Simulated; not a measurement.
```yaml
crystal:
  lattice:
    - [3.19008, 0.00000, 0.00000]
    - [0.00000, 3.19008, 0.00000]
    - [0.00000, 0.00000, 26.91250]
  atoms:
    - { symbol: Mg, position: [0.00000, 0.00000, 0.00000] }
    - { symbol: O, position: [0.50000, 0.50000, 0.00000] }
    - { symbol: Sc, position: [0.50000, 0.50000, 0.08147] }
    - { symbol: N, position: [0.00000, 0.00000, 0.08134] }
    - { symbol: Sc, position: [0.00000, 0.00000, 0.16471] }
    - { symbol: N, position: [0.50000, 0.50000, 0.16472] }
    - { symbol: Sc, position: [0.50000, 0.50000, 0.24858] }
    - { symbol: N, position: [0.00000, 0.00000, 0.24855] }
    - { symbol: Sc, position: [0.00000, 0.00000, 0.33238] }
    - { symbol: N, position: [0.50000, 0.50000, 0.33238] }
    - { symbol: Sc, position: [0.50000, 0.50000, 0.41619] }
    - { symbol: N, position: [0.00000, 0.00000, 0.41619] }
    - { symbol: Sc, position: [0.00000, 0.00000, 0.50000] }
    - { symbol: N, position: [0.50000, 0.50000, 0.50000] }
    - { symbol: Sc, position: [0.50000, 0.50000, 0.58381] }
    - { symbol: N, position: [0.00000, 0.00000, 0.58381] }
    - { symbol: Sc, position: [0.00000, 0.00000, 0.66762] }
    - { symbol: N, position: [0.50000, 0.50000, 0.66762] }
    - { symbol: Sc, position: [0.50000, 0.50000, 0.75142] }
    - { symbol: N, position: [0.00000, 0.00000, 0.75145] }
    - { symbol: Sc, position: [0.00000, 0.00000, 0.83529] }
    - { symbol: N, position: [0.50000, 0.50000, 0.83528] }
    - { symbol: Sc, position: [0.50000, 0.50000, 0.91853] }
    - { symbol: N, position: [0.00000, 0.00000, 0.91866] }
```

These are PBE (plane waves to 420 eV, PAW) values and carry that method's errors. Scalar-relativistic, without spin–orbit coupling; PBE gaps are too small against experiment. Its k-point mesh 10×10×1, Fermi–Dirac width 0.01 eV.

This cell holds two materials in layers. Name them, and give its gap.

A (001) superlattice of 1 layers of MgO and 11 of ScN (both in the rock salt type), in-plane lattice that of ScN; the cell holds Mg1O1Sc11N11.
| Quantity | Value |
|---|---|
| PBE gap of the superlattice over the mesh and listed points off it | under 0.05 eV |
